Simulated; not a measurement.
Given:

```xyz
2
Lattice="0.0903 2.3408 2.3408 2.3408 0.0903 2.3408 2.3408 2.3408 0.0903" Properties=species:S:1:pos:R:3 pbc="T T T"
B      0.0053     0.0053     0.0053
P      1.1876     1.1876     1.1876
```

All values below come from r2SCAN with spin-orbit coupling, rigid bands (plane waves, PAW). Condition of this run: uniaxial stress along [111] of -20 GPa (compression positive) (the target of the relaxation). Geometry: cell and atoms relaxed with PBEsol, then loaded as said.

Task: What conductivity effective mass do dilute electrons have at 300 K, taken from the conductivity averaged over directions?

Result: 0.35 mₑ.

Task: Predict the hole conductivity mass (n e² τ/σ) at 300 K, with σ again averaged over directions.

Result: 0.36 mₑ.

Task: And the band gap?

Result: 1.15 eV at this level; semilocal functionals usually fall short of the measured gap.

Rigid bands, one relaxation time for all states, no polarons. Under this stress both masses depend on direction: electrons are lighter along [111] than across it, holes heavier. Geometry: cell and atoms relaxed with PBEsol.
